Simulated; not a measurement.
## Response to strain in ZnSiP2

Take ZnSiP$_{2}$ in the chalcopyrite structure (space group I-42d, No. 122) as the base.

```
ZnSiP2
1.0
   -2.65320     2.65320     5.18990
    2.65320    -2.65320     5.18990
    2.65320     2.65320    -5.18990
Zn Si P
2 2 4
Cartesian
  0.00000   0.00000   0.00000
  0.00000   2.65320   2.59495
  0.00000   0.00000   5.18990
  2.65320   0.00000   2.59495
  1.25805   1.32660   6.48737
  1.32660  -1.25805   3.89242
  1.39515   1.32660   1.29747
  1.32660   3.91125  -1.29747
```

Cartesian axes are those of the cell as printed.

Strains are applied to the cell and any free atomic positions relax.

Level of theory: LDA/PAW, no spin-orbit coupling.

Candidates:
(a) uniaxial strain ε_zz = +2.25 %
(b) uniaxial strain ε_zz = +1.50 %
(c) uniaxial strain ε_zz = +3.00 %

Notes on the quantities. energy relative to the base: free energy F.

Problem. Order them by energy relative to the base, highest first.

Solution. (c) uniaxial strain ε_zz = +3.00 % (+7.5 meV/atom), (a) uniaxial strain ε_zz = +2.25 % (+4.3 meV/atom), (b) uniaxial strain ε_zz = +1.50 % (+1.9 meV/atom)

No phonon test of stability was made.
